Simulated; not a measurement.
Output of an unnamed-code run (abridged):

```
WARN output.stress: scf.convergence.dr2_threshold = 1e-7 eV (the SCF's general default) is looser than the 2e-10 eV advised for a printed stress (1e-10 eV for …
WARN output.stress: scf.exx.energy_threshold = 1e-6 eV is looser than the 2e-8 eV advised for a stress under a hybrid functional (1e-8 eV for each atom of the …
WARN dft: RAYON_NUM_THREADS=1 ignored (pool sized by the plan → 1); use --threads N
Pseudopotentials: kind: paw
Pseudopotential: Na, paw, valence charge 9
Pseudopotential: F, paw, valence charge 7
Crystal: 2 atoms, lattice volume = 25.329 Å³
Basis set: ecut = 420 eV, 531 PW (Γ), exchange–correlation on 48×48×48 points (8 copies of the dense FFT grid, shifted against one another)
Bands: 12, of which v1, the nominal top of the filled ones, is band 8 counted from 1 (7 counted from 0)
Symmetry: 48 space group operations
Space group: Fm-3m (ITA 225), of the structure as read, at distance tolerance 2.9e-5 Å
k-points: 29 of 512
PAW frozen core: Na, regenerated for the run's functional, and the local potential with it
PAW frozen core: F, regenerated for the run's functional, and the local potential with it
Initial density: superposition of atomic densities (neutral atoms: chi_scale 0, normalization atom), corrected by the library's trained network
Initial wavefunctions: pseudopotential atomic-orbital guess
Eigensolver: davidson
Functional: x = pbe(κ = 0.804, μ = 0.2195149727645171), c = pbe(β = 0.06672455060314922), warm-up for x = pbe(κ = 0.804, μ = 0.2195149727645171) + 0.25 (exact − pbe) at short range (hse, ω = 0.20786987370883472 Å⁻¹), c = pbe(β = [...]
   [... inner SCF lines left out ...]
SCF 1 stopped early in 2 iterations: F = -2297.428462 eV  dr2 = 5.57e-6
Functional: x = pbe(κ = 0.804, μ = 0.2195149727645171) + 0.25 (exact − pbe) at short range (hse, ω = 0.20786987370883472 Å⁻¹), c = pbe(β = 0.06672455060314922); HSE06 as pw.x's `hse` composes it (authors' and Libxc's form: `xc: wpbeh`)
Exchange kernel: α = 0.2500, screened, ω = 0.2079 Å⁻¹, Wigner–Seitz truncation, v(0) = 1046.8658 eV·Å³, q-mesh 8×8×8, nearest image of the exchange supercell L = 26.37 Å, pair-density grid 15×15×15, without the augmentation charges, whose exchange [...]
SCF 2 stopped early in 7 iterations: F = -2297.435109 eV  dr2 = 4.53e-7
hybrid outer 1: dexx = +3.357e-3 eV, tail = 8.38e-6 eV
Exchange kernel: α = 0.2500, screened, ω = 0.2079 Å⁻¹, Wigner–Seitz truncation, v(0) = 1046.8658 eV·Å³, q-mesh 8×8×8, nearest image of the exchange supercell L = 26.37 Å, pair-density grid 15×15×15, without the augmentation charges, whose exchange [...]
SCF 3 converged in 4 iterations: F = -2297.435170 eV  dr2 = 4.04e-11
hybrid outer 2: dexx = +1.141e-7 eV, tail = 3.75e-9 eV, Δε = 2.57e-3 eV (about 6.78e-5 eV left of the loop's levels)
hybrid SCF converged: 2 outer / 11 inner (+2 warm-up), last move |dexx| = 1.14e-7 eV, tail = 3.75e-9 eV
Stability not checked (fock_operator)
Free energy (F): -2297.435170 eV
Frozen-core exchange: fock
Harris-Foulkes:  -2297.435170 eV  (|F-HF|=3.18e-12)
Internal energy: -2297.435170 eV  (E = F + TS)
E sigma→0 (E₀):  -2297.435170 eV
Fermi energy:    3.394003 eV
--- Per-component energies (eV) ---
  E_band       = -280.289911
  E_kinetic    = 331.376173
  E_local      = -1707.426651  (includes V_loc(G=0)·N_el)
  E_nonlocal   = 187.449736
  E_hartree    = 607.974274
  E_xc         = -96.388722
  E_vxc        = -122.569001  (∫ρ·V_xc dr)
  E_exx        = -69.852487  (= α·E_x^exact, valence–valence)
  E_paw        = -417.928829  (= ΣΔE_a)
  E_vpaw       = -45.366055  (= ΣTr[D̂ρ^β])
  E_aug_tail   = 0.002010  (compensation charges beyond the density's cutoff)
  E_ewald      = -1132.576563
  E_core_change = -0.064110  (= ΣΔE_core)
  E_smearing   = -0.000000  (= −TS)
  E_closure    = -0.000001  (closes the sum)
  Σ components = -2297.435170   (vs F -2297.435170, Δ=-4.55e-13)
--- Forces (eV/Å), atoms counted from 1 ---
  atom   1  Na    -0.00000000     0.00000000     0.00000000
  atom   2  F      0.00000000    -0.00000000     0.00000000
  max |Σ_I F_I| component: 3.77e-29 eV/Å
--- Stress (GPa, compression-positive) ---
       -0.726342       0.000000       0.000000
        0.000000      -0.726342      -0.000000
       -0.000000      -0.000000      -0.726342
  P = ⅓ Tr σ = -0.7263 GPa (-7.263 kbar)
  The stress holds the Pulay correction. Without it, at fixed plane waves, as pw.x and ABINIT print it: P = -0.9511 GPa
--- Band table (eV; the first three rows and the last of 29) ---
  k-point 0: bands = ["-51.0211", "-21.4841", "-21.1471", "-21.1471", "-21.1471", "-0.7929", "-0.7929", "-0.7929", "7.5806", "20.3689", "20.3689", "20.3689"]
  k-point 1: bands = ["-51.0194", "-21.6495", "-21.1486", "-21.1486", "-20.9621", "-1.0716", "-0.8316", "-0.8316", "8.1198", "18.5926", "20.6149", "20.6149"]
  k-point 2: bands = ["-51.0154", "-21.8621", "-21.1522", "-21.1522", "-20.7018", "-1.6620", "-0.9236", "-0.9236", "9.4524", "16.5107", "21.1603", "21.1603"]
  k-point 28: bands = ["-51.0059", "-21.6649", "-21.2333", "-21.2333", "-20.7438", "-1.6750", "-1.6750", "-1.3685", "14.5811", "14.5811", "16.6870", "18.3486"]
```

The structure:

```
CELL_PARAMETERS angstrom
      0.00000     2.33093     2.33093
      2.33093     0.00000     2.33093
      2.33093     2.33093     0.00000
ATOMIC_POSITIONS crystal
  Na 0.00000 0.00000 0.00000
  F  0.50000 0.50000 0.50000
```

What input produced this log?

Other spellings and defaults could give the same log, and not every line can be read from it. The input that was run (DFT, HSE06, plane waves, default PAW files made with PBE):

Unnamed-code input:
```yaml
# NaF
crystal:
  lattice:
    - [0.000000, 2.330927, 2.330927]
    - [2.330927, 0.000000, 2.330927]
    - [2.330927, 2.330927, 0.000000]
  atoms:
    - { symbol: Na, position: [0.000000, 0.000000, 0.000000] }
    - { symbol: F, position: [0.500000, 0.500000, 0.500000] }
basis:
  ecutwfc: 420.0
kpoints:
  mp_grid:
    grid: [8, 8, 8]
hamiltonian:
  xc: hse06
  pseudopotentials:
    kind: paw
scf:
  occupations:
    method: gaussian
    width: 0.05
output:
  forces: true
  eigenvalues: true
  stress: true
```

The starting cell comes from a database of computed structures (which also holds hypothetical and non-ambient phases and stackings), without a prior relaxation at this level. Its lattice was rescaled by a random factor within 2.5 % of one. The unnamed code's pressure includes its estimate of the finite-basis (Pulay) stress.

The unnamed code is a quantum-chemistry and plane-wave program.
